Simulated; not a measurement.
# Zone-centre phonon calculation of MgB2 (P1, 3 atoms in the cell) at several settings

```
MgB2
1.0
    3.06276     0.00000     0.00000
   -1.53138     2.65243     0.00000
    0.00000     0.00000     3.52087
Mg B
1 2
Cartesian
  0.00569  -0.01190   0.02077
  1.52847   0.89325   1.75696
 -0.00278   1.77107   1.74314
```

Base: PBEsol, PAW files made with PBE. Its settings: basis.ecutwfc = 420 eV; kpoints.mp_grid.grid = 8 8 6; hamiltonian.xc = pbesol; hamiltonian.pseudopotentials = {kind: paw} (the program's default PAW files); scf.occupations.method = cold; scf.occupations.width = 0.272 eV. Starting volume 9.53 Å³ per atom.

Each line gives the change from the base single point and the result:

- scf.convergence.dr2_threshold: default (1e-07 eV in the single point, 1e-11 eV in the phonon run) → 0.0001 eV; phonons.method: default → dfpt: zone-centre frequencies (cm⁻¹; negative means imaginary) 0, 0, 0, 334, 335, 401, 466, 500, 688.
- phonons.method: default → dfpt: zone-centre frequencies (cm⁻¹; negative means imaginary) 0, 0, 0, 334, 335, 401, 466, 500, 688.

The starting cell comes from a database of computed structures (which also holds hypothetical and non-ambient phases and stackings), without a prior relaxation at this level. Its atoms were displaced at random from the sites of space group no. 191.

Frequencies belong to this unrelaxed cell with displaced atoms. MgB2 is a metal, so its modes have no LO-TO splitting. Its in-plane boron stretching modes couple strongly to the electrons and depend on k-mesh and smearing, which were not converged here.

Left out of this page: 1 run of the series outside the window shown, repeating another row's setting, or not comparable.

Keys are those of the program.
